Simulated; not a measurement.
# BeS, response to strain

Take BeS in the zinc blende structure (space group F-43m, No. 216; a = 4.876 Å) as the base. Axes: x, y, z lie along the cube axes.

Strains are applied to the cell and any free atomic positions relax.

Computed with PBE, without spin-orbit coupling.

Candidates:
(a) tensor shear ε_xy = +1.71 %
(b) tensor shear ε_xy = +0.86 %
(c) tensor shear ε_xy = +1.14 %
(d) tensor shear ε_xy = +0.57 %
(e) tensor shear ε_xy = +2.00 %

Base values:

| Property | Result |
|---|---|
| Smallest direct gap | 5.61 eV |

Order them by smallest direct gap, lowest first.

(e) tensor shear ε_xy = +2.00 % (5.19 eV), (a) tensor shear ε_xy = +1.71 % (5.27 eV), (c) tensor shear ε_xy = +1.14 % (5.41 eV), (b) tensor shear ε_xy = +0.86 % (5.47 eV), (d) tensor shear ε_xy = +0.57 % (5.52 eV)

Gaps are Kohn–Sham eigenvalue differences; semilocal functionals usually give less than the measured gap. Stability against distortions was not tested.
